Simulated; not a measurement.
Output of an unnamed-code run (abridged):

```
WARN basis.ecutwfc = 420 eV, the default
WARN dft: RAYON_NUM_THREADS=1 ignored (pool sized by the plan → 1); use --threads N
Pseudopotentials: kind: paw
Pseudopotential: Hf, paw, valence charge 26
Pseudopotential: H, paw, valence charge 1
Crystal: 3 atoms, lattice volume = 25.698 Å³
Basis set: ecut = 420 eV, 519 PW (Γ), exchange–correlation on 48×48×48 points (8 copies of the dense FFT grid, shifted against one another)
Bands: 18, of which v1, the nominal top of the filled ones, is band 14 counted from 1 (13 counted from 0)
Symmetry: 16 space group operations
Space group: I4/mmm (ITA 139), of the structure as read, at distance tolerance 3.0e-5 Å
k-points: 75 of 729
PAW frozen core: Hf, regenerated for the run's functional, and the local potential with it
Initial density: superposition of atomic densities (chi_scale 0.1, normalization cell, long waves kept (reshape's long-wave potential 0.00 eV rms))
Initial wavefunctions: pseudopotential atomic-orbital guess
Eigensolver: davidson
Functional: x = pbesol(κ = 0.804, μ = 0.12345679012345678), c = pbesol(β = 0.046)
SCF iter   1: F=—  HF=-15632.570811 eV  |F-HF|=—  |Δ(HF+E_count)|=         —  Δρ=9.81e-2  dr2=2.03e0  ethr=3.10e-3  ⟨swp⟩=5.0  Hψ=5918  notcnv=0
all-band conjugate gradients solve this SCF's bands
preconditioner: auto → Kerker (q_TF=auto, 2.768 Å⁻¹)
SCF iter   2: F=—  HF=-15632.015230 eV  |F-HF|=—  |Δ(HF+E_count)|=   5.56e-1  Δρ=4.81e-2  dr2=5.58e-1  ethr=3.10e-3  ⟨swp⟩=2.1  Hψ=3005  notcnv=0
SCF iter   3: F=—  HF=-15631.829689 eV  |F-HF|=—  |Δ(HF+E_count)|=   1.86e-1  Δρ=1.66e-2  dr2=7.87e-2  ethr=1.99e-3  ⟨swp⟩=2.0  Hψ=2720  notcnv=0
SCF iter   4: F=—  HF=-15631.757208 eV  |F-HF|=—  |Δ(HF+E_count)|=   7.25e-2  Δρ=7.61e-3  dr2=6.32e-3  ethr=2.81e-4  ⟨swp⟩=2.1  Hψ=2976  notcnv=0
SCF iter   5: F=—  HF=-15631.764199 eV  |F-HF|=—  |Δ(HF+E_count)|=   6.99e-3  Δρ=1.54e-3  dr2=4.33e-4  ethr=2.26e-5  ⟨swp⟩=2.1  Hψ=2627  notcnv=0
SCF iter   6: F=—  HF=-15631.764383 eV  |F-HF|=—  |Δ(HF+E_count)|=   1.85e-4  Δρ=2.79e-4  dr2=1.39e-5  ethr=1.55e-6  ⟨swp⟩=2.1  Hψ=2405  notcnv=0
SCF iter   7: F=—  HF=-15631.764396 eV  |F-HF|=—  |Δ(HF+E_count)|=   1.24e-5  Δρ=8.13e-5  dr2=1.47e-6  ethr=4.97e-8  ⟨swp⟩=2.2  Hψ=2486  notcnv=0
SCF iter   8: F=-15631.764395 eV  HF=-15631.764395 eV  |F-HF|=3.31e-8  |Δ(HF+E_count)|=   1.19e-7  Δρ=1.75e-5  dr2=8.95e-8  ethr=3.57e-10  ⟨swp⟩=5.6  Hψ=8204  notcnv=0
SCF 1 converged in 8 iterations: F = -15631.764395 eV  dr2 = 8.95e-8
SCF converged after 8 iterations
Free energy (F): -15631.764395 eV
Harris-Foulkes:  -15631.764395 eV  (|F-HF|=3.31e-8)
Internal energy: -15631.758068 eV  (E = F + TS)
E sigma→0 (E₀):  -15631.761232 eV
Entropy (-TS):   -0.006327 eV (-2.109 meV/atom)
Fermi energy:    17.076711 eV
--- Per-component energies (eV) ---
  E_band       = -34.624235
  E_kinetic    = 437.690214
  E_local      = -6534.560899  (includes V_loc(G=0)·N_el)
  E_nonlocal   = 66.961849
  E_hartree    = 3168.263320
  E_xc         = -283.278527
  E_vxc        = -279.203533  (∫ρ·V_xc dr)
  E_paw        = -7576.971007  (= ΣΔE_a)
  E_vpaw       = -62.027980  (= ΣTr[D̂ρ^β])
  E_aug_tail   = -0.001686  (compensation charges beyond the density's cutoff)
  E_ewald      = -4911.112388
  E_core_change = 1.251056  (= ΣΔE_core)
  E_smearing   = -0.006327  (= −TS)
  E_closure    = 0.000000  (closes the sum)
  Σ components = -15631.764395   (vs F -15631.764395, Δ=0.00e0)
--- Forces (eV/Å), atoms counted from 1 ---
  atom   1  Hf     0.00000000     0.00000000     0.00000000
   [... zero for the other atoms too ...]
  max |Σ_I F_I| component: 3.25e-19 eV/Å
--- Stress (GPa, compression-positive) ---
       -1.335484       0.000000      -0.000000
        0.000000      -1.335484      -0.000000
        0.000000       0.000000      -1.785056
  P = ⅓ Tr σ = -1.4853 GPa (-14.853 kbar)
  The stress holds the Pulay correction. Without it, at fixed plane waves, as pw.x and ABINIT print it: P = -1.6778 GPa
--- Band table (eV; the first three rows and the last of 75) ---
  k-point 0: bands = ["-45.2746", "-13.7222", "-13.7222", "-13.6615", "4.6844", "4.7979", "4.7979", "4.8096", "4.8331", "4.8331", "4.8640", "5.7188", "16.0654", "16.6208", "16.6208", "17.4955", "18.9343", "20.3956"]
  k-point 1: bands = ["-45.2693", "-13.8003", "-13.7346", "-13.6890", "4.6960", "4.7951", "4.8013", "4.8111", "4.8278", "4.8290", "4.8582", "6.1564", "14.0682", "16.9976", "17.6968", "18.4045", "19.0782", "20.2048"]
  k-point 2: bands = ["-45.2559", "-13.9910", "-13.7660", "-13.7579", "4.7277", "4.7936", "4.8091", "4.8142", "4.8162", "4.8193", "4.8449", "7.3721", "12.3307", "16.7179", "18.0989", "18.3198", "20.5467", "22.1315"]
  k-point 74: bands = ["-45.2135", "-14.2269", "-14.0347", "-14.0044", "4.7856", "4.7910", "4.7930", "4.7951", "4.8166", "4.8378", "4.8414", "9.3568", "12.8071", "13.4104", "20.7093", "21.7084", "21.7267", "22.3460"]
```

The structure:

```xyz
3
Lattice="-1.7307 1.7307 2.1448 1.7307 -1.7307 2.1448 1.7307 1.7307 -2.1448" Properties=species:S:1:pos:R:3 pbc="T T T"
Hf     0.0000     0.0000     0.0000
H      1.7307     0.0000     1.0724
H      0.0000     1.7307     1.0724
```

Question: What input produced this log?

Answer: Other spellings and defaults could give the same log, and not every line can be read from it. The input that was run (DFT, PBEsol, plane waves, PAW files made with PBE):

Unnamed-code input:
```yaml
crystal:
  lattice:
    - [-1.730705, 1.730705, 2.144800]
    - [1.730705, -1.730705, 2.144800]
    - [1.730705, 1.730705, -2.144800]
  atoms:
    - { symbol: Hf, position: [0.000000, 0.000000, 0.000000] }
    - { symbol: H, position: [0.250000, 0.750000, 0.500000] }
    - { symbol: H, position: [0.750000, 0.250000, 0.500000] }
kpoints:
  mp_grid: { grid: [9, 9, 9] }
hamiltonian:
  xc: pbesol
  pseudopotentials: { paw: { folder: ./paw }, kind: paw }
scf:
  occupations: { method: gaussian, width: 0.01 Ry }
output:
  forces: true
  eigenvalues: true
  stress: true
```

The starting cell comes from a database of computed structures (which also holds hypothetical and non-ambient phases and stackings), without a prior relaxation at this level. Spin-orbit coupling is off. The unnamed code's pressure includes its estimate of the finite-basis (Pulay) stress.

The unnamed code is a program for electronic structure.
